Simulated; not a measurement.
## H on the unreconstructed (0001) surface of Ti2AlC (top plane Al), one in a 2x2 cell, started at the site 'top Al'

Computed with PBE (plane waves to 420 eV, PAW).

Set-up: 37 atoms, 13.7 Å thick at the start under the adsorbate; mesh 5x5x1; 0.1 eV smearing; dipole correction on; 16 atoms held, the rest relaxed; symmetry of the start imposed; no spin, no spin-orbit, no U, no dispersion correction.

```json
{
  "adsorption energy against ½ H2(g)": "0.064 eV",
  "work_function_of_the_top_face": "4.82 eV",
  "change_of_the_work_function": "0.64 eV",
  "shift_of_the_top_vacuum_level_against_the_same_slab_when_clean": "0.64 eV",
  "energy_released_by_relaxation": "0.11 eV",
  "height_of_the_binding_atom_over_the_top_host_atoms": "1.667 Å",
  "nearest_host_atoms_of_the_binding_atom": "Al at 1.61 Å, Al at 3.50 Å, Al at 3.50 Å",
  "host_atoms_bonded_to_the_adsorbate_at_the_end": "Al",
  "largest_move_of_a_host_atom": "0.13 Å",
  "cost": "about 4 core-minutes (a rough figure)"
}
```

More negative is more strongly bound.
